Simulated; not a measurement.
The parent structure is SnS$_{2}$ in the CdI2 type structure (space group P-3m1, No. 164; layered, stacked along the Cartesian z axis).

```xyz
3
Lattice="3.6260 0.0000 0.0000 -1.8130 3.1402 0.0000 0.0000 0.0000 5.5735" Properties=species:S:1:pos:R:3 pbc="T T T"
Sn     0.0000     0.0000     0.0000
S      0.0000     2.0935     1.4737
S      1.8130     1.0467     4.0998
```

Cartesian axes are those of the cell as printed.

Level of theory: Kohn–Sham DFT with the PBEsol-D3(BJ) functional, run with PAW and 420 eV plane waves, no SOC, earlier PAW set.

Before the change:

Smallest direct gap: 1.58 eV
Band gap: 0.96 eV
Gap character: indirect, K–Γ (87 % along) → k = (0, 0.455, 1/3) in the run's primitive reciprocal basis

Now apply this change: biaxial strain +0.57 %, plane normal [001], relaxed out of plane (Cartesian); in-plane vectors clamped, the third vector and the atoms free.

**Question.** Predict the new smallest direct gap.

**Answer.** The smallest direct gap falls by 0.154 eV, from 1.58 eV to 1.42 eV.

**Question.** How does this affect the out-of-plane strain?

**Answer.** The out-of-plane strain comes out as -0.61 %.

**Question.** What happens to the band gap?

**Answer.** The band gap shrinks by 0.056 eV to 0.91 eV.

**Question.** Predict the new gap character.

**Answer.** The gap character does not change: the gap stays indirect, with the valence-band maximum on K–Γ (87 % along) and the conduction-band minimum at a k-point equivalent by symmetry to that of the parent.

Stability against distortions was not tested.
